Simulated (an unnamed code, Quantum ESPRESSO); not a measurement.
An unnamed-code input for a self-consistent single point of Mn2SeS (P1, 4 atoms in the cell) (DFT, PBEsol, plane waves, PAW files made with PBE):

Unnamed-code input:
```yaml
crystal:
  lattice:
    - [1.72148000, 0.99389700, 5.50942300]
    - [-1.72148000, 0.99389700, 5.50942300]
    - [0.00000000, -1.98779400, 5.50942300]
  atoms:
    - { symbol: Mn, position: [0.24615700, 0.20726500, 0.21530800], spin: 4.0 }
    - { symbol: Mn, position: [0.75231200, 0.79813700, 0.77042200], spin: 4.0 }
    - { symbol: Se, position: [0.02508900, -0.00934000, -0.00882100] }
    - { symbol: S, position: [0.47644200, 0.50393800, 0.52309000] }
kpoints:
  mp_grid: { grid: [6, 6, 6] }
hamiltonian:
  xc: pbesol
  pseudopotentials: { paw: { folder: ./paw }, kind: paw }
magnetization:
  spin_polarized: true
scf:
  occupations: { method: fermi_dirac, width: 0.0073 Ry }
output:
  forces: true
  eigenvalues: true
  stress: true
```

**Question.** Write the same calculation as an input for Quantum ESPRESSO.

**Answer.** One input that does it (others would too):

```fortran
&CONTROL
   calculation = 'scf'
   prefix = 'Mn2SeS'
   outdir = './tmp'
   pseudo_dir = './'
   verbosity = 'high'
   tprnfor = .true.
   tstress = .true.
/
&SYSTEM
   ibrav = 0
   nat = 4
   ntyp = 3
   ecutwfc = 50
   ecutrho = 400
   occupations = 'smearing'
   smearing = 'fd'
   degauss = 0.0073499
   nspin = 2
   starting_magnetization(1) = 0.267
/
&ELECTRONS
   conv_thr = 1.0d-9
   mixing_beta = 0.3
/
ATOMIC_SPECIES
Mn    54.9380  mn_pbesol_v1.5.uspp.F.UPF
Se    78.9710  se_pbesol_v1.uspp.F.UPF
S     32.0600  s_pbesol_v1.4.uspp.F.UPF
ATOMIC_POSITIONS {bohr}
Mn    0.1265205658    0.0428340724    6.9623490333
Mn   -0.1490744865    0.0180400450   24.1632855761
Se    0.1120018657    0.0627147467    0.0721294904
S    -0.0894479451   -0.1235851077   15.6530780751
K_POINTS {automatic}
6 6 6  0 0 0
CELL_PARAMETERS {angstrom}
   1.7214800000     0.9938970000     5.5094230000
  -1.7214800000     0.9938970000     5.5094230000
   0.0000000000    -1.9877940000     5.5094230000
```

Basis, cutoffs, solver keys and any potentials are the target program's own. This input uses DFT, PBEsol, plane waves, GBRV 1.5 ultrasoft (PBESOL) pseudopotentials. The smearing width in the unnamed-code input (0.0073 Ry) is rounded to four decimals; `degauss` gives it with more digits.

The starting cell comes from a database of computed structures (which also holds hypothetical and non-ambient phases and stackings), without a prior relaxation at this level. For this run, on top of that: atoms moved at random.
